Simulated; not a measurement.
Run on a single layer of WS2 with vacuum (P-6m2, 3 atoms in the cell): zone-centre phonon calculation.

Method of the run: LDA (PW92), default PAW files made with PBE (plane waves).

```
CELL_PARAMETERS angstrom
      3.16760     0.00000     0.00000
     -1.58380     2.74322     0.00000
      0.00000     0.00000    16.86583
ATOMIC_POSITIONS crystal
  W  0.00000 0.00000 0.00000
  S  0.33333 0.66667 0.90800
  S  0.33333 0.66667 0.09200
```

Reference input (self-consistent single point, DFT, LDA (PW92), plane waves, default PAW files made with PBE): basis.ecutwfc = 420 eV; kpoints.mp_grid.grid = 9 9 2; hamiltonian.xc = lda; hamiltonian.pseudopotentials = {kind: paw} (the program's default PAW files); scf.occupations.method = fixed. This run's input differs from it in these lines:

```diff
@@ -18,6 +18,7 @@
   occupations: { method: fixed }
-output:
-  forces: true
-  eigenvalues: true
-  stress: true
+  convergence: { dr2_threshold: 1.0e-07 eV }
+phonons:
+  method: dfpt
+  dielectric: true
+  rigid_motions: translations
```

The program printed (abridged):

```
SCF iter   1: F=—  HF=-11871.584389 eV  |F-HF|=—  |Δ(HF+E_count)|=         —  Δρ=6.81e-3  dr2=1.57e-1  ethr=1.77e-3  ⟨swp⟩=6.3  Hψ=4615  notcnv=0  defer=87
all-band conjugate gradients solve this SCF's bands
preconditioner: auto → none
SCF iter   2: F=—  HF=-11871.650454 eV  |F-HF|=—  |Δ(HF+E_count)|=   6.61e-2  Δρ=9.89e-3  dr2=5.38e-1  ethr=6.04e-4  ⟨swp⟩=3.7  Hψ=2247  notcnv=0  defer=94  recentre
SCF iter   3: F=—  HF=-11871.562961 eV  |F-HF|=—  |Δ(HF+E_count)|=   8.75e-2  Δρ=2.42e-3  dr2=4.75e-3  ethr=6.04e-4  ⟨swp⟩=3.0  Hψ=1427  notcnv=0  defer=96
SCF iter   4: F=—  HF=-11871.564297 eV  |F-HF|=—  |Δ(HF+E_count)|=   1.34e-3  Δρ=4.53e-4  dr2=2.67e-4  ethr=1.83e-5  ⟨swp⟩=2.6  Hψ=1756  notcnv=0  defer=98
SCF iter   5: F=—  HF=-11871.564310 eV  |F-HF|=—  |Δ(HF+E_count)|=   1.30e-5  Δρ=1.03e-4  dr2=1.54e-5  ethr=1.03e-6  ⟨swp⟩=2.0  Hψ=1257  notcnv=0  defer=98
SCF iter   6: F=—  HF=-11871.564255 eV  |F-HF|=—  |Δ(HF+E_count)|=   5.58e-5  Δρ=2.55e-5  dr2=6.35e-7  ethr=5.92e-8  ⟨swp⟩=2.6  Hψ=1699  notcnv=0  defer=92
SCF iter   7: F=-11871.564255 eV  HF=-11871.564255 eV  |F-HF|=1.11e-8  |Δ(HF+E_count)|=   4.62e-7  Δρ=4.81e-6  dr2=3.06e-8  ethr=3.85e-10  ⟨swp⟩=16.9  Hψ=9289  notcnv=0
SCF 1 converged in 7 iterations: F = -11871.564255 eV  dr2 = 3.06e-8
DFPT response loops at Γ: preconditioner auto → none (the input reference at scf.mixing.eps_inf says where Resta's filter doesn't serve); β = 0.50 …
── the response to a field inside a basis, on 10×10×2 k-points: an SCF that follows is theirs, and a resumed run solves both again ──
Crystal: 3 atoms, lattice volume = 146.555 Å³
Bands: 14, of which v1, the nominal top of the filled ones, is band 13 counted from 1 (12 counted from 0)
k-points: 30 of 200 (irreducible under 4 space group operations, time reversal used)
Initial density: handed on by an earlier stage of this run
Initial wavefunctions: pseudopotential atomic-orbital guess (no wavefunctions were taken with the density)
Eigensolver: Dense (30 Hₖ)
   [... lines left out ...]
WARN: field response: ε∞ stands inside a basis, on 10×10×2 points …
Free energy (F): -11871.564255 eV
Fermi energy:    0.104863 eV
   [... lines left out ...]
        352.69      1             0.2078
        353.45      1             0.2078
        415.61      1             0.0000
        433.03      1             0.0043
  optical modes at Γ + LO–TO along q̂ = [0.0000, 0.0000, 1.0000]:
      ω (cm⁻¹)  modes    IR ((D/Å)²/amu)
        293.56      2             0.0000
        352.69      2             0.4155
        415.61      1             0.0000
        433.08      1             0.0043
```

The run's two self-consistent stages took 11 iterations together, 7 of them in the first.

Summary of the result:
```
Property                                                                                                                  Value
----------------------------------------------------------------------------------------  -------------------------------------
Free energy E − TS (on the zero of these files)                                                                  -11871.5643 eV
Top of the valence band (on the code's own zero)                                                                        0.10 eV
Gap on the k-point mesh                                                                                                 1.81 eV
Zone-centre frequencies (cm⁻¹; negative means imaginary)                                  0, 0, 0, 294, 294, 353, 353, 416, 433
ε∞ at this k-point mesh, which may be far from converged in small-gap cells (xx, yy, zz)                       5.67, 5.67, 1.43
Born charges at this mesh (mean of the diagonal, e)                                                     W -0.47, S 0.23, S 0.23
```

The starting cell comes from a database of computed structures (which also holds hypothetical and non-ambient phases and stackings), without a prior relaxation at this level. Its lattice was rescaled by up to half a per cent. Spin-orbit coupling is off. The frequencies listed for the zone centre hold no LO-TO term. The small in-plane LO–TO splitting in the log (352.69 and 353.45 cm⁻¹) belongs to the periodic stack of layers and changes with the cell's height; in a lone layer it vanishes at Γ. ε∞ is that of the whole cell, vacuum included, so it changes with the cell's height and is neither the layer's own nor bulk WS2's.

Cost on one core of a shared machine: roughly 3 min.

Keys are those of the program.
